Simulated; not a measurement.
The reference is BeTe in the zinc blende structure (space group F-43m, No. 216; a = 5.664 Å). Axes: x, y, z lie along the cube axes.

Method: PBE (plane waves to 420 eV, PAW, no spin-orbit coupling).

For the base:

```
Quantity            Value
---------------  --------
Volume per atom  22.71 Å³
Band gap          2.03 eV
```

Perturbation: tensile biaxial strain of 0.42 % in the plane normal to [111], as in epitaxy on a mismatched substrate; the out-of-plane cell vector and the atoms relax.

What does the calculation give for the volume per atom after the change?

The volume per atom goes up by 0.16 Å³ to 22.87 Å³.

What happens to the band gap?

The band gap decreases by 0.01 eV, from 2.03 eV to 2.02 eV.

Estimate the effect on the in-plane stress.

The mean in-plane stress (compression positive) is -0.6 GPa.

Spin-orbit coupling, missing from the scalar runs, can matter with Te. No phonon test of stability was made.

The program is a quantum-chemistry and plane-wave code.
